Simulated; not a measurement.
# A computed series for CoP3: response to strain

The reference is CoP$_{3}$ (space group Im-3, No. 204; a = 7.6398 Å; non-magnetic). Axes: x, y, z lie along the cube axes.

Strains are applied to the cell and any free atomic positions relax; under biaxial strain the out-of-plane vector relaxes too.

All numbers come from DFT with PBEsol, PAW potentials and a 420 eV plane-wave cutoff, no SOC.

Notes on the quantities. pressure: mean of the normal stresses, compression positive; energy relative to the base: free energy F.

| change | pressure | energy relative to the base | space group | volume per atom |
|---|---|---|---|---|
| base | 0.0 GPa | 0 meV/atom | Im-3 (No. 204) | 13.93 Å³ |
| biaxial strain −3.44 %, plane normal [001], relaxed out of plane | 10.1 GPa | +43 meV/atom | Immm (No. 71) | 13.22 Å³ |
| isotropic strain −1.27 % | 7.0 GPa | +11 meV/atom | Im-3 (No. 204) | 13.41 Å³ |
| isotropic strain +1.93 % | -8.4 GPa | +23 meV/atom | Im-3 (No. 204) | 14.76 Å³ |
| tensor shear ε_xz = −0.19 % | 0.0 GPa | +0.1 meV/atom | C2/m (No. 12) | 13.93 Å³ |

A case with no gap was solved on a k-mesh chosen for an insulator, which is coarse for it. Whether these cells are dynamically stable was not tested. Starting moments died away, wholly or in part, for the base; another magnetic solution may exist. All final runs are without spin polarisation.
